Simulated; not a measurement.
## SiC under a change: Sn on a Si site

Take a 24-atom supercell of SiC in the wurtzite structure (space group P6_3mc, No. 186; a = 3.092 Å, c = 5.074 Å) at its relaxed geometry as the base.

Modification: one Si atom is replaced by Sn, atoms relaxed at fixed cell.

Method: DFT with PBE, PAW potentials and a 420 eV plane-wave cutoff, spin-orbit coupling left out, earlier PAW set. Settings: 4×4×5 k-points, 0.01 eV Fermi–Dirac smearing.

| quantity | base | changed | shift |
|---|---|---|---|
| gap of the supercell | 2.31 eV | 2.40 eV | +0.09 eV |
| total moment of the cell | – | 0.0 μB | – |
| energy gained by relaxation | – | 2.15 eV | – |
| largest displacement of a host atom from its site in the perfect cell | – | 0.21 Å | – |
| mean distance from the defect site to its nearest host atoms | 1.90 Å | 2.08 Å | +0.18 Å |

Final structure:

```xyz
24
Lattice="4.6379 -2.6777 -5.0742 3.0919 5.3554 0.0000 1.5460 -2.6777 5.0742" Properties=species:S:1:pos:R:3 pbc="T T T"
Sn     1.5426     0.9087    -0.0127
Si     6.1580    -1.7495    -0.0044
Si     4.6560     0.9166    -0.0048
Si     3.1072     3.5546     0.0144
Si     7.7076     0.8861     0.0180
Si     3.1026    -1.8276     0.0174
Si     4.6076    -0.8725    -2.5000
Si     4.6522    -0.8764     2.4857
Si     3.1181     1.7944     2.5773
Si     6.1891     1.7797    -2.5255
Si     6.1870     1.7548     2.5055
Si     1.5322    -0.9112     2.5235
C      6.1832    -1.7875    -1.9211
C      4.6292     0.9121    -1.8999
C      4.6458     0.8814     3.1884
C      7.7331     0.8931    -1.8721
C      3.0844    -1.7950    -1.8846
C      3.1054    -1.7927     2.9712
C      6.0214    -3.4668     0.7045
C      4.6296    -0.8550     0.5957
C      3.2354     1.8573     0.7150
C      7.7397    -0.9051     0.6375
C      6.1930     1.7437     0.6211
C      1.5486    -1.0433     0.6733
```

The cell is small, so the values are those of an ordered compound at a high defect concentration; dilute-limit values will differ. Sn started on the ideal Si site, in a supercell without symmetry (P1), so no symmetry held the atoms in place. The defect cell was run spin-polarised from a small moment on Sn and ends with 0.0 μB, as expected where Sn replaces Si, which has the same number of valence electrons.
